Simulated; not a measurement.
Step 2 of the relaxation of B on the Si site + As on the Si site in silicon, charge 0: positions (Å) and forces (eV/Å). The numbers are results of PBE, PAW (plane waves to 420 eV), not measurements. 2×2×2 shifted k-points, no spin polarisation. The relaxation began from host sites, with small random moves.

```
64
Lattice="10.9397 0.0000 0.0000 0.0000 10.9397 0.0000 0.0000 0.0000 10.9397" Properties=species:S:1:pos:R:3:forces:R:3 pbc="T T T"
B     -0.0498    -0.0504    -0.0582    0.0101    0.1400    0.0959
Si    -0.0115     2.7266     2.7090   -0.1301    0.0177    0.1988
As     1.2405     1.2454     1.2294   -0.0505   -0.1373   -0.1102
Si     1.3667     4.0965     4.0959    0.1261   -0.0615   -0.1280
Si     2.7113    -0.0119     2.7330    0.1905   -0.0910   -0.0562
Si     2.7432     2.7328    -0.0149   -0.1305    0.0315   -0.1901
Si     4.0942     1.3699     4.1027   -0.0663    0.1096   -0.1213
Si     4.0970     4.0995     1.3673    0.0174   -0.0188    0.1892
Si    -0.0040    -0.0003     5.4808    0.0360    0.0189   -0.0534
Si    -0.0265     2.7015     8.2343    0.0708   -0.1050    0.0731
Si     1.3629     1.3665     6.8522    0.0035    0.0428   -0.0331
Si     1.3461     4.0977     9.5646    0.0661    0.0131    0.0151
Si     2.6884    -0.0206     8.2402    0.0241    0.1125   -0.0201
Si     2.7267     2.7310     5.4722    0.0143    0.0162    0.0862
Si     4.0953     1.3489     9.5659    0.0681    0.0014   -0.0507
Si     4.1007     4.1022     6.8421   -0.0109    0.0253   -0.0392
Si    -0.0016     5.4812    -0.0035    0.0168    0.0024    0.0076
Si    -0.0232     8.2382     2.6970    0.0073    0.0748   -0.0834
Si     1.3603     6.8590     1.3620    0.0476   -0.0619    0.0127
Si     1.3441     9.5693     4.0920   -0.0157   -0.0609    0.1384
Si     2.7246     5.4764     2.7241    0.0079    0.0423    0.0291
Si     2.6932     8.2429    -0.0248   -0.0619    0.0662    0.0713
Si     4.1001     6.8412     4.0973    0.0173   -0.0121    0.0347
Si     4.0947     9.5696     1.3499   -0.0129   -0.0037    0.0617
Si    -0.0037     5.4712     5.4649   -0.0194    0.0000    0.0543
Si     0.0143     8.2434     8.2368   -0.0205    0.0460    0.0261
Si     1.3561     6.8504     6.8426    0.1180    0.0689    0.0618
Si     1.2430     9.7072     9.6909   -0.2335   -0.0192    0.1439
Si     2.7315     5.4749     8.2092    0.0291   -0.0046    0.0014
Si     2.7375     8.2174     5.4708   -0.0104   -0.0256   -0.0426
Si     4.0909     6.8557     9.5844   -0.0733   -0.0090   -0.1355
Si     4.0925     9.5889     6.8526   -0.0691   -0.1345    0.0412
Si     5.4756     0.0021     0.0014    0.0044   -0.0211   -0.0269
Si     5.4734     2.7262     2.7294    0.0029    0.0245   -0.0027
Si     6.8505     1.3664     1.3618    0.0042    0.0087    0.0543
Si     6.8375     4.1017     4.0982    0.0006    0.0298    0.0553
Si     8.2412    -0.0251     2.6912   -0.0771    0.1322    0.0022
Si     8.2334     2.6996    -0.0254    0.0474   -0.0344    0.1332
Si     9.5693     1.3446     4.0886   -0.0040    0.0928    0.0420
Si     9.5708     4.0965     1.3462   -0.1024    0.0800   -0.0194
Si     5.4697    -0.0042     5.4682    0.0364    0.0051    0.0316
Si     5.4723     2.7347     8.2068    0.0195   -0.0074    0.0142
Si     6.8545     1.3533     6.8479    0.0382    0.1358    0.0384
Si     6.8530     4.0955     9.5821   -0.0245   -0.0758   -0.1585
Si     8.2431     0.0155     8.2498    0.0120   -0.0567   -0.0382
Si     8.2154     2.7383     5.4687   -0.0279   -0.0323   -0.0279
Si     9.6896     1.2533     9.7010    0.1950   -0.2487    0.0526
Si     9.5821     4.0981     6.8515   -0.1231   -0.0367   -0.0038
Si     5.4713     5.4708    -0.0082    0.0094    0.0412    0.0278
Si     5.4762     8.2105     2.7342   -0.0593   -0.0235   -0.0297
Si     6.8549     6.8502     1.3540    0.0057    0.0314    0.1107
Si     6.8497     9.5806     4.0911    0.0679   -0.0875   -0.0528
Si     8.2124     5.4746     2.7363    0.0043   -0.0451   -0.0056
Si     8.2434     8.2459     0.0187    0.0578    0.0586   -0.0755
Si     9.5825     6.8535     4.0971   -0.1297    0.0391   -0.0901
Si     9.6969     9.7114     1.2483    0.1709   -0.0474   -0.2798
Si     5.4687     5.4734     5.4726    0.0193    0.0008   -0.0199
Si     5.4645     8.2117     8.2111    0.0504    0.0071   -0.0185
Si     6.8390     6.8451     6.8437   -0.0285   -0.0367   -0.0380
Si     6.8484     9.5720     9.5734   -0.0196   -0.0177    0.0092
Si     8.2072     5.4715     8.2110    0.0284    0.0712   -0.0116
Si     8.2095     8.2128     5.4716   -0.0362   -0.0242    0.0177
Si     9.5753     6.8570     9.5719   -0.0698   -0.0367   -0.0250
Si     9.5710     9.5748     6.8480   -0.0396   -0.0114    0.0550
```

The cell's energy here lies 0.050 eV above the relaxed end, reached after 5 steps.
